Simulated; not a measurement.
Start of a relaxation of (NaI)8/(KBr)10 rock salt (001) superlattice on KBr:

```yaml
crystal:
  lattice:
    - [4.73939, 0.00000, 0.00000]
    - [0.00000, 4.73939, 0.00000]
    - [0.00000, 0.00000, 59.16620]
  atoms:
    - { symbol: Na, position: [0.00000, 0.00000, 0.00000] }
    - { symbol: I, position: [0.50000, 0.50000, 0.00000] }
    - { symbol: Na, position: [0.50000, 0.50000, 0.05420] }
    - { symbol: I, position: [0.00000, 0.00000, 0.05420] }
    - { symbol: Na, position: [0.00000, 0.00000, 0.10840] }
    - { symbol: I, position: [0.50000, 0.50000, 0.10840] }
    - { symbol: Na, position: [0.50000, 0.50000, 0.16259] }
    - { symbol: I, position: [0.00000, 0.00000, 0.16259] }
    - { symbol: Na, position: [0.00000, 0.00000, 0.21679] }
    - { symbol: I, position: [0.50000, 0.50000, 0.21679] }
    - { symbol: Na, position: [0.50000, 0.50000, 0.27099] }
    - { symbol: I, position: [0.00000, 0.00000, 0.27099] }
    - { symbol: Na, position: [0.00000, 0.00000, 0.32519] }
    - { symbol: I, position: [0.50000, 0.50000, 0.32519] }
    - { symbol: Na, position: [0.50000, 0.50000, 0.37939] }
    - { symbol: I, position: [0.00000, 0.00000, 0.37939] }
    - { symbol: K, position: [0.00000, 0.00000, 0.43481] }
    - { symbol: Br, position: [0.50000, 0.50000, 0.43481] }
    - { symbol: K, position: [0.50000, 0.50000, 0.49145] }
    - { symbol: Br, position: [0.00000, 0.00000, 0.49145] }
    - { symbol: K, position: [0.00000, 0.00000, 0.54809] }
    - { symbol: Br, position: [0.50000, 0.50000, 0.54809] }
    - { symbol: K, position: [0.50000, 0.50000, 0.60473] }
    - { symbol: Br, position: [0.00000, 0.00000, 0.60473] }
    - { symbol: K, position: [0.00000, 0.00000, 0.66137] }
    - { symbol: Br, position: [0.50000, 0.50000, 0.66137] }
    - { symbol: K, position: [0.50000, 0.50000, 0.71801] }
    - { symbol: Br, position: [0.00000, 0.00000, 0.71801] }
    - { symbol: K, position: [0.00000, 0.00000, 0.77466] }
    - { symbol: Br, position: [0.50000, 0.50000, 0.77466] }
    - { symbol: K, position: [0.50000, 0.50000, 0.83130] }
    - { symbol: Br, position: [0.00000, 0.00000, 0.83130] }
    - { symbol: K, position: [0.00000, 0.00000, 0.88794] }
    - { symbol: Br, position: [0.50000, 0.50000, 0.88794] }
    - { symbol: K, position: [0.50000, 0.50000, 0.94458] }
    - { symbol: Br, position: [0.00000, 0.00000, 0.94458] }
```

These are PBE (plane waves to 420 eV, PAW) values and carry that method's errors. Spin–orbit coupling is left out. Its k-point mesh 5×5×1, Fermi–Dirac width 0.01 eV.

Held fixed: cell quantities a, b, angles; free forces relaxed under 0.02 eV/Å.

Task: What does it relax into, and how much energy is released?

Result: The energy falls by 0.061 eV, and the end has space group P4/nmm, which the start had and the run cannot lower.

```yaml
crystal:
  lattice:
    - [4.73939, 0.00000, 0.00000]
    - [0.00000, 4.73939, 0.00000]
    - [0.00000, 0.00000, 59.37555]
  atoms:
    - { symbol: Na, position: [0.00000, 0.00000, 0.99851] }
    - { symbol: I, position: [0.50000, 0.50000, 0.00071] }
    - { symbol: Na, position: [0.50000, 0.50000, 0.05452] }
    - { symbol: I, position: [0.00000, 0.00000, 0.05377] }
    - { symbol: Na, position: [0.00000, 0.00000, 0.10817] }
    - { symbol: I, position: [0.50000, 0.50000, 0.10845] }
    - { symbol: Na, position: [0.50000, 0.50000, 0.16264] }
    - { symbol: I, position: [0.00000, 0.00000, 0.16251] }
    - { symbol: Na, position: [0.00000, 0.00000, 0.21674] }
    - { symbol: I, position: [0.50000, 0.50000, 0.21688] }
    - { symbol: Na, position: [0.50000, 0.50000, 0.27122] }
    - { symbol: I, position: [0.00000, 0.00000, 0.27094] }
    - { symbol: Na, position: [0.00000, 0.00000, 0.32487] }
    - { symbol: I, position: [0.50000, 0.50000, 0.32562] }
    - { symbol: Na, position: [0.50000, 0.50000, 0.38088] }
    - { symbol: I, position: [0.00000, 0.00000, 0.37867] }
    - { symbol: K, position: [0.00000, 0.00000, 0.43647] }
    - { symbol: Br, position: [0.50000, 0.50000, 0.43430] }
    - { symbol: K, position: [0.50000, 0.50000, 0.49161] }
    - { symbol: Br, position: [0.00000, 0.00000, 0.49226] }
    - { symbol: K, position: [0.00000, 0.00000, 0.54855] }
    - { symbol: Br, position: [0.50000, 0.50000, 0.54836] }
    - { symbol: K, position: [0.50000, 0.50000, 0.60491] }
    - { symbol: Br, position: [0.00000, 0.00000, 0.60498] }
    - { symbol: K, position: [0.00000, 0.00000, 0.66146] }
    - { symbol: Br, position: [0.50000, 0.50000, 0.66143] }
    - { symbol: K, position: [0.50000, 0.50000, 0.71793] }
    - { symbol: Br, position: [0.00000, 0.00000, 0.71796] }
    - { symbol: K, position: [0.00000, 0.00000, 0.77447] }
    - { symbol: Br, position: [0.50000, 0.50000, 0.77441] }
    - { symbol: K, position: [0.50000, 0.50000, 0.83084] }
    - { symbol: Br, position: [0.00000, 0.00000, 0.83103] }
    - { symbol: K, position: [0.00000, 0.00000, 0.88778] }
    - { symbol: Br, position: [0.50000, 0.50000, 0.88713] }
    - { symbol: K, position: [0.50000, 0.50000, 0.94292] }
    - { symbol: Br, position: [0.00000, 0.00000, 0.94509] }
```
